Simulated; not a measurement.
**PbSe: response to strain**

Base system: PbSe in the rock salt structure (space group Fm-3m, No. 225).

```
CELL_PARAMETERS angstrom
      0.00000     3.10889     3.10889
      3.10889     0.00000     3.10889
      3.10889     3.10889     0.00000
ATOMIC_POSITIONS crystal
  Pb 0.00000 0.00000 0.00000
  Se 0.50000 0.50000 0.50000
```

Cartesian axes are those of the cell as printed.

Strains are applied to the cell and any free atomic positions relax; under biaxial strain the out-of-plane vector relaxes too.

Computed with PBE, no spin-orbit coupling.

```csv
"biaxial strain, plane normal [111], relaxed out of plane (%)",band gap (eV)
0,0.43
0.42,0.40
0.83,0.36
1.25,0.33
1.67,0.29
2.08,?
2.5,0.23
```

Problem. Fit E_g = E₀ + Dε (ε in %) to the rows shown and predict the withheld row.

Solution. Least squares on the printed values gives E₀ = 0.43 eV, D = -81.2 meV per % of strain (largest residual 0.00 eV); this predicts 0.26 eV, and the run gives 0.26 eV, in agreement.

Spin-orbit coupling, missing from the scalar runs, can matter with Pb. Whether these cells are dynamically stable was not tested. The zero or small gap of PbSe under biaxial strain +1.67 %, plane normal [111], relaxed out of plane, PbSe under biaxial strain +2.08 %, plane normal [111], relaxed out of plane and PbSe under biaxial strain +2.50 %, plane normal [111], relaxed out of plane can change with the level of theory.
